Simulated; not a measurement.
# Carrier properties of PbSe (Fm-3m)

Consider the following.

```yaml
crystal:
  lattice:
    - [0.00000, 3.05078, 3.05078]
    - [3.05078, 0.00000, 3.05078]
    - [3.05078, 3.05078, 0.00000]
  atoms:
    - { symbol: Pb, position: [0.00000, 0.00000, 0.00000] }
    - { symbol: Se, position: [0.50000, 0.50000, 0.50000] }
```

Computed with PBEsol with spin-orbit coupling, rigid bands (plane waves, PAW). Cell: cell and atoms relaxed with PBEsol.

```
Quantity                                                                                                                                                        Value
---------------------------------------------------------------------------------------------------------------------------------------  ----------------------------
band gap                                                                                                                                                      0.30 eV
electron conductivity mass (300 K, dilute)                                                                                                                    0.25 mₑ
hole conductivity mass (300 K, dilute)                                                                                                                        0.29 mₑ
effective density of states N_c (300 K)                                                                                                                   2.2e19 cm⁻³
effective density of states N_v (300 K)                                                                                                                   3.9e19 cm⁻³
density-of-states mass, electrons                                                                                                                             0.93 mₑ
density-of-states mass, holes                                                                                                                                 1.33 mₑ
Seebeck coefficient, n-type 1e19 cm⁻³, 300 K                                                                                                                -270 μV/K
best n-type power factor at 300 K for τ = 10 fs (best axis; densities from 1e16 to 1e21 cm⁻³ tried, whether or not they can be reached)  11.2 μW/(cm·K²) at 3e19 cm⁻³
Seebeck coefficient, p-type 1e19 cm⁻³, 300 K                                                                                                                 346 μV/K
best p-type power factor at 300 K for τ = 10 fs (best axis; densities from 1e16 to 1e21 cm⁻³ tried, whether or not they can be reached)    59 μW/(cm·K²) at 3e20 cm⁻³
```

Rigid bands; masses and Seebeck coefficients take one relaxation time τ for all states and one kind of carrier; polarons and phonon drag are left out. With spin-orbit coupling this level very likely inverts the band order at L here: the density of states sets in almost as a step at both band edges. Gap and masses then differ in kind from the real crystal's, and a gap of realistic size is no sign of accuracy.
